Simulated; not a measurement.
Consider the following.

```xyz
12
Lattice="5.3238 0.0000 0.0740 0.0000 5.0981 0.0000 0.0713 0.0000 5.1281" Properties=species:S:1:pos:R:3 pbc="T T T"
Zr     0.1817     1.3411     1.2923
Zr     5.2158     3.7321     3.9142
Zr     2.8436     3.7570     1.3293
Zr     2.5539     1.3660     3.8772
O      1.9542     0.3261     0.5573
O      3.4386     4.7687     3.1453
O      4.6161     4.7720     0.5943
O      0.7767     0.3294     3.1083
O      1.1881     2.7203     0.0253
O      4.1506     2.3742     2.6309
O      3.8500     2.3777     0.0623
O      1.4887     2.7239     2.5939
```

No spin polarisation.

Calculations: PBE (PAW; 420 eV plane waves; scalar-relativistic without spin-orbit coupling). k-mesh 5×5×5 (Γ-centred); smearing 0.05 eV (Fermi–Dirac).

**Question.** Estimate the band gap.

**Answer.** 3.84 eV.

**Question.** Predict the valence-band top at Γ (three highest levels, from the VBM).

**Answer.** 0.00, -0.13, -0.26 eV.

**Question.** Estimate the smallest direct gap.

**Answer.** 3.98 eV.

**Question.** Predict the stress (xx, yy, zz, yz, xz, xy; compression positive).

**Answer.** (0.33, 0.23, 0.29, 0.00, -1.91, 0.00) GPa.

The cells carry an imposed strain or load. Stability against distortions was not tested. The cell was made from ZrO₂ (space group Pca2_1, No. 29) by this change: tensor shear ε_xz = +1.39 %. This is not the structure that ZrO2 has at room temperature and ambient pressure.
